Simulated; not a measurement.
Structure of amorphous Hf27O45N6 (periodic cell): The frame is taken from the quench, at a set temperature of 300 K (mean kinetic temperature of the stretch 314 K), run with the CHGNet potential and a short-range wall. O and N atoms were pushed apart under 1.9 Å during the dynamics, to hinder bonds among them. The volume is set by the preparation, not predicted. It is a model cell: composition and starting density were chosen by hand, and all elements were melted together. The stretch lasted under a few ps.

```xyz
78
Lattice="10.0174 0.0000 0.0000 0.0000 10.0174 0.0000 0.0000 0.0000 10.0174" Properties=species:S:1:pos:R:3 pbc="T T T"
Hf     3.3590     6.0269     0.7119
Hf     3.9651     9.2903     1.1079
Hf     0.9399     7.0668     7.7082
Hf     3.3595     0.2786     7.1769
Hf     2.5846     3.6473     6.5001
Hf     6.0666     4.0845     8.5422
Hf     7.7487     0.3768     2.4435
Hf     1.6659     3.7806     3.1171
Hf     9.2115     4.5052     6.6965
Hf     0.0290     1.5739     5.2320
Hf     9.2916     7.3367     0.7459
Hf     2.5707     2.2422     0.0144
Hf     5.6777     8.9353     4.5721
Hf     6.2341     2.3591     5.5980
Hf     4.1828     6.6353     7.5224
Hf     8.1263     4.1235     3.6261
Hf     7.2826     7.5518     7.6473
Hf     0.9320     9.6854     2.5199
Hf     5.6661     2.9899     1.6614
Hf     8.9319     3.7063     0.2276
Hf     2.3155     7.3701     4.7328
Hf     8.5995     7.3514     4.1150
Hf     9.4382     0.4917     9.0530
Hf     6.4459     6.2017     1.1733
Hf     6.1108     0.7284     9.1591
Hf     4.4064     5.1538     4.2994
Hf     3.4238     1.2777     3.9842
O      4.6883     3.7642     6.7549
O      2.5090     6.4771     8.8186
O      9.4341     0.2984     3.6945
O      8.9859     6.4691     7.4826
O      2.6306     8.4046     6.8924
O      9.7324     3.8297     2.3366
O      2.1551     0.4559     1.0664
O      3.0641     5.7582     6.1359
O      6.1062     3.9898     4.2246
O      2.4699     5.7149     3.4450
O      9.7904     5.5260     0.2227
O      4.0920     0.1358     9.1794
O      5.3458     8.2042     7.7513
O      2.1173     1.2933     5.8975
O      1.0421     4.6916     7.4286
O      7.5717     2.4860     2.3196
O      7.5227     7.2055     9.9200
O      7.1703     8.5396     3.0509
O      6.3082     5.7879     7.5005
O      8.5245     5.5544     5.0763
O      2.8236     2.2674     8.1366
O      2.5833     7.8329     1.4512
O      7.6604     9.4474     8.4467
O      2.4622     4.1295     0.9978
O      4.5297     5.3326     9.2830
O      9.6498     0.9089     7.0957
O      4.7414     5.1045     2.1276
O      8.2565     3.9669     8.2627
O      0.5818     2.3826     9.8246
O      6.5043     1.9775     7.6059
O      4.9207     2.5918     9.7843
O      4.9212     7.5000     0.8680
O      0.7066     3.5894     5.1572
O      0.2618     8.2675     9.1464
O      0.0653     7.7501     2.5837
O      4.4218     9.6447     3.0266
O      9.3310     9.6233     1.0756
O      1.4504     1.6200     3.3040
O      6.7656     0.8076     4.2109
O      8.0504     1.6573     9.8357
O      0.5425     7.3318     5.5802
O      6.0785     0.3533     1.1392
O      2.1491     9.2517     4.0135
O      7.4174     8.2084     5.6221
O      3.9465     2.2063     2.1257
N      3.2589     3.3323     4.4863
N      7.8894     6.1156     2.5944
N      8.2492     2.8365     5.3142
N      4.7042     0.5883     5.7337
N      6.8350     4.2851     0.4930
N      4.5703     7.1868     4.7848
```

Computed with PBE, scalar-relativistic without spin-orbit coupling (plane waves to 420 eV, PAW). Sampling: the zone centre alone; Fermi-Dirac width 0.02 eV; no spin polarisation.

Q: What static pressure (without the ions' kinetic part) does the frame have on this sampling and cutoff?

A: -0.56 GPa

Q: Give the DFT forces beside those of the CHGNet potential, and the mean absolute difference of the components.

A: 
| atom | Fx | Fy | Fz | Fx CHGNet | Fy CHGNet | Fz CHGNet |
|---|---|---|---|---|---|---|
| Hf1 | -2.17 | 0.40 | 1.19 | -1.85 | 0.33 | 1.02 |
| Hf2 | -0.05 | -1.04 | 0.83 | -0.30 | -0.85 | 0.80 |
| Hf3 | -0.19 | -0.54 | -0.66 | -0.31 | -0.34 | -0.28 |
| Hf4 | -0.48 | 0.12 | -0.65 | -0.59 | 0.11 | 0.05 |
| Hf5 | 0.22 | -1.06 | -0.10 | 0.16 | -0.90 | 0.18 |
| Hf6 | -0.25 | -1.73 | -0.32 | -0.26 | -1.45 | -0.69 |
| Hf7 | -0.80 | 0.55 | -0.31 | -0.57 | 0.54 | -0.25 |
| Hf8 | 0.03 | 0.24 | -0.73 | -0.05 | 0.20 | -0.92 |
| Hf9 | 0.60 | 0.43 | -1.90 | 0.41 | 0.32 | -1.33 |
| Hf10 | -0.25 | -0.06 | 0.66 | -0.29 | 0.04 | 0.74 |
| Hf11 | 1.33 | -0.18 | 0.35 | 1.28 | 0.16 | 0.19 |
| Hf12 | 0.80 | 1.02 | 2.83 | 0.37 | 0.70 | 2.32 |
| Hf13 | 0.43 | 0.35 | 0.36 | 0.50 | 0.27 | -0.02 |
| Hf14 | 0.03 | -1.46 | 0.76 | 0.16 | -1.08 | 0.56 |
| Hf15 | 1.19 | -0.10 | 1.13 | 0.78 | -0.11 | 1.04 |
| Hf16 | 0.58 | 0.64 | -0.56 | 0.37 | 0.31 | -0.60 |
| Hf17 | 0.45 | 1.48 | -0.19 | 0.65 | 1.25 | -0.13 |
| Hf18 | 0.45 | -0.60 | -1.58 | 0.44 | -0.59 | -1.52 |
| Hf19 | 0.47 | 0.77 | -0.72 | 0.29 | 0.52 | -0.29 |
| Hf20 | 0.37 | -0.30 | 0.72 | 0.63 | -0.34 | 0.68 |
| Hf21 | 1.19 | 0.76 | -0.85 | 1.04 | 0.59 | -0.60 |
| Hf22 | 0.49 | -0.10 | -0.29 | 0.37 | -0.21 | -0.08 |
| Hf23 | -0.83 | -0.43 | -0.12 | -0.54 | -0.42 | -0.35 |
| Hf24 | -0.07 | -0.96 | 1.71 | -0.39 | -0.60 | 1.45 |
| Hf25 | 1.95 | -0.01 | -0.95 | 1.53 | 0.21 | -0.84 |
| Hf26 | 0.08 | 0.35 | -0.43 | -0.02 | 0.03 | -0.73 |
| Hf27 | -1.09 | -1.01 | 0.69 | -0.78 | -0.89 | 0.35 |
| O28 | 0.37 | 0.10 | -0.24 | 0.18 | -0.04 | -0.24 |
| O29 | 0.35 | 0.84 | 0.14 | 0.24 | 0.77 | -0.02 |
| O30 | -0.86 | -0.02 | 1.00 | -0.69 | 0.15 | 0.93 |
| O31 | 0.65 | -0.20 | 0.24 | 0.68 | -0.20 | 0.32 |
| O32 | -0.35 | -0.80 | 0.17 | -0.05 | -0.64 | 0.01 |
| O33 | 0.65 | 0.04 | 0.67 | 0.59 | -0.06 | 0.61 |
| O34 | 0.59 | -0.03 | -0.90 | 0.65 | -0.06 | -0.76 |
| O35 | -1.32 | -1.36 | -0.85 | -0.84 | -1.05 | -0.86 |
| O36 | -0.22 | -0.44 | -0.68 | -0.30 | -0.21 | -0.39 |
| O37 | -0.72 | -0.14 | 0.16 | -0.52 | -0.20 | 0.41 |
| O38 | 0.28 | -0.05 | -0.37 | -0.12 | -0.22 | -0.32 |
| O39 | 0.07 | -0.01 | -0.09 | 0.13 | -0.11 | -0.04 |
| O40 | -0.41 | 0.75 | -0.09 | -0.64 | 0.52 | -0.17 |
| O41 | -0.46 | 0.44 | -0.27 | -0.23 | 0.45 | -0.37 |
| O42 | -0.18 | 0.59 | 0.23 | 0.02 | 0.54 | 0.05 |
| O43 | -0.77 | -0.25 | 0.18 | -0.78 | -0.11 | 0.15 |
| O44 | -0.10 | 0.64 | -1.54 | -0.24 | 0.46 | -1.39 |
| O45 | -0.28 | 0.40 | 0.14 | -0.22 | 0.11 | 0.35 |
| O46 | -0.81 | 0.31 | -0.52 | -0.86 | 0.21 | -0.22 |
| O47 | 0.08 | -0.07 | -0.38 | -0.06 | -0.22 | -0.48 |
| O48 | -0.16 | -0.27 | -1.81 | -0.15 | -0.09 | -1.69 |
| O49 | -0.54 | 0.26 | -0.37 | -0.36 | 0.48 | -0.37 |
| O50 | 0.07 | 0.89 | 0.74 | 0.00 | 0.72 | 0.67 |
| O51 | -0.66 | -0.56 | 0.50 | -0.57 | -0.43 | 0.55 |
| O52 | 1.35 | 0.01 | -1.05 | 1.54 | -0.11 | -1.21 |
| O53 | 0.73 | 0.08 | -0.04 | 0.59 | 0.13 | -0.13 |
| O54 | 0.83 | -0.62 | 0.51 | 0.93 | -0.34 | 0.47 |
| O55 | -0.90 | -0.66 | 1.46 | -0.80 | -0.48 | 1.21 |
| O56 | -1.04 | -0.78 | -0.45 | -1.02 | -0.55 | -0.35 |
| O57 | -0.75 | 0.94 | -0.12 | -0.82 | 0.65 | -0.22 |
| O58 | 0.92 | -0.08 | -0.07 | 1.02 | -0.05 | 0.03 |
| O59 | 0.05 | 0.39 | -0.41 | 0.27 | 0.27 | -0.31 |
| O60 | 0.34 | -0.12 | -0.15 | 0.36 | -0.30 | -0.28 |
| O61 | -0.23 | 0.85 | -0.56 | -0.18 | 0.42 | -0.36 |
| O62 | -0.05 | -0.17 | 1.91 | -0.18 | -0.15 | 1.48 |
| O63 | 0.32 | 0.31 | 0.42 | 0.27 | 0.29 | 0.47 |
| O64 | -0.59 | 0.63 | 0.19 | -0.64 | 0.56 | 0.13 |
| O65 | 0.08 | 1.34 | 0.16 | 0.24 | 1.24 | 0.42 |
| O66 | -0.57 | 0.72 | 0.06 | -0.52 | 0.37 | 0.26 |
| O67 | -0.48 | 0.10 | -0.21 | -0.32 | 0.20 | -0.16 |
| O68 | -0.33 | -0.17 | 0.13 | -0.10 | -0.08 | -0.03 |
| O69 | -0.19 | 0.27 | -0.41 | -0.15 | 0.20 | -0.29 |
| O70 | 0.26 | -0.44 | 0.70 | 0.39 | -0.47 | 0.73 |
| O71 | -0.24 | -0.41 | 0.54 | -0.33 | -0.31 | 0.32 |
| O72 | -1.20 | -1.04 | 0.99 | -0.95 | -0.96 | 1.01 |
| N73 | 0.65 | 0.38 | -0.07 | 0.08 | 0.53 | -0.09 |
| N74 | -0.18 | -0.53 | -0.01 | 0.02 | -0.42 | 0.04 |
| N75 | 0.83 | -0.05 | 0.72 | 0.89 | 0.24 | 0.47 |
| N76 | 0.01 | -0.12 | -0.65 | -0.03 | -0.09 | -0.69 |
| N77 | 0.76 | 0.51 | -0.57 | 0.67 | 0.38 | -0.77 |
| N78 | -0.11 | 0.06 | 0.03 | -0.15 | 0.24 | 0.41 |
(forces in eV/Å)
Mean absolute difference 0.156 eV/Å against an r.m.s. DFT component of 0.71 eV/Å.
